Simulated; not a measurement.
# Alloy series in ScAl3

The parent structure is ScAl$_{3}$ in the Cu3Au type structure (space group Pm-3m, No. 221; a = 4.072 Å).

The other end (x = 1) is KAl3 in the Cu3Au type structure (space group Pm-3m, No. 221; a hypothetical phase, not in the database extracts checked): 22.00 Å³/atom, gap zero; this end may not be an ambient phase.

K replaces a fraction x of Sc; each row is one arrangement (x, atoms in the cell, starting space group or random), fully relaxed.

Computed with PBEsol/PAW, spin-orbit coupling left out.

Notes on the quantities. mixing energy: to 0.01 eV only: unlike meshes or grids; against an end that may be hypothetical.

```tsv
variant	volume per atom	mixing energy
base	16.88 Å³	–
x(K) = 0.333, 12 atoms, Cmmm	18.07 Å³	+0.01 eV/atom
x(K) = 0.333, 12 atoms, P-3m1	18.06 Å³	0.00 eV/atom
x(K) = 0.5, 8 atoms, P4/mmm (arrangement B)	18.79 Å³	0.00 eV/atom
x(K) = 0.5, 8 atoms, Fm-3m	18.71 Å³	+0.03 eV/atom
x(K) = 0.5, 8 atoms, P4/mmm (arrangement A)	18.95 Å³	+0.01 eV/atom
x(K) = 0.667, 12 atoms, P-3m1	19.75 Å³	+0.01 eV/atom
x(K) = 0.667, 12 atoms, P4/mmm	23.95 Å³	-0.10 eV/atom
```

Each cell is one ordered arrangement of few atoms, which overstates ordering effects compared with a random alloy. No phonon test of stability was made. The final runs are not spin-polarised. KSc2Al9, KScAl6 and K2ScAl9 have a high density of states at the Fermi level and may be magnetic at this level. Under x(K) = 0.667, 12 atoms, P4/mmm the cell changed shape so far that it is another structure.
